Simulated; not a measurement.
Defect: interstitial K in rutile TiO2, charge state +1. The step: several atoms move together, K the farthest; the atom moves 1.44 Å along (0.00, 0.00, 0.48) of the unit cell; the moving atom starts with neighbours 4 O at 2.24, 2 O at 2.68, O at 2.70, O at 2.71; Ti at 2.81, 3 Ti at 2.82 Å and ends with 4 O at 2.24, 2 O at 2.68, 2 O at 2.70; 2 Ti at 2.81, 2 Ti at 2.82 Å. A PBE band (plane-wave PAW, one k-point at (0.250, 0.250, 0.250), 72 host sites, 113 SCF runs with any check of the saddle's order, static, no finite-size correction) gives a forward barrier of 0.25 eV. The check of the saddle point's order was inconclusive, and it lies on a symmetry element of the cell, where a band can be held. The charge state is imposed; whether it is stable for some Fermi level was not computed. Sites that were not tried may lie lower. The start lies 1.12 eV above the lowest site run (PBE).

Single points at the band's start and saddle point can refine it. Rough cost of one point, in units of the band's mean SCF on the same machine:

```tsv
Level	Cost of one point
PBE, a 2×2×2 k-point mesh shifted by half a step	about 5
r2SCAN at 500 eV, one k-point at (0.250, 0.250, 0.250)	about 3
```

Task: Which of these move the barrier by more than 0.1 eV, and how far does each move it?

Result: Not one does. PBE, a 2×2×2 k-point mesh shifted by half a step: -0.01 eV; r2SCAN at 500 eV, one k-point at (0.250, 0.250, 0.250): -0.05 eV. Each functional is compared with PBE at the same k-points.

The program is a code for electronic structure.
